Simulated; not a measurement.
Worked sum: reaction energy

Subject: the reaction energy. Reaction: KC8 (P6/mmm) + 8 C (graphite) → KC16 (Cm). A negative value means that the right-hand side lies lower.

KC16 (Cm), 17 atoms in the cell; this is a structure built by hand that this text hasn't matched to a measured one. Conventional cell: a = 8.5776 Å, b = 4.9521 Å, c = 8.8355 Å, α = 90.00°, β = 99.23°, γ = 90.00°.

KC8 (P6/mmm), 9 atoms in the cell; this is a structure built by hand that this text hasn't matched to a measured one. Conventional cell: a = 4.971 Å, b = 4.971 Å, c = 5.251 Å, α = 90.00°, β = 90.00°, γ = 120.00°.

Method: PAW, neutral cells at 0 K with nuclei at rest, on structures from PBE+D3(BJ). The program runs with its default PAW set. Other levels take these structures. The lattices are those relaxed with PBE+D3(BJ), so at other levels the solids can be strained. Larger cells are relaxed on a coarser mesh till forces fall under 0.03 eV/Å, which some starts already meet. A dispersion term (D3(BJ), or D4 for r2SCAN) was computed beside these levels and is taken off wherever the name lacks it.

Total energies of the cells in eV, at zero smearing width. They compare only within one column; the weights balance every element.

| cell | atoms | weight | r2SCAN |
|---|---|---|---|
| KC16 (Cm) | 17 | +1 | -5569.66851 |
| KC8 (P6/mmm) | 9 | −1 | -3556.21947 |
| C (graphite) | 4 | −2 | -1006.66207 |

r2SCAN: (-5569.66851) − (-3556.21947) − 2 × (-1006.66207) = -0.125 eV.

What follows from the r2SCAN value: Per mole of the reaction as written, -0.125 eV × 96.485 = -12.1 kJ.
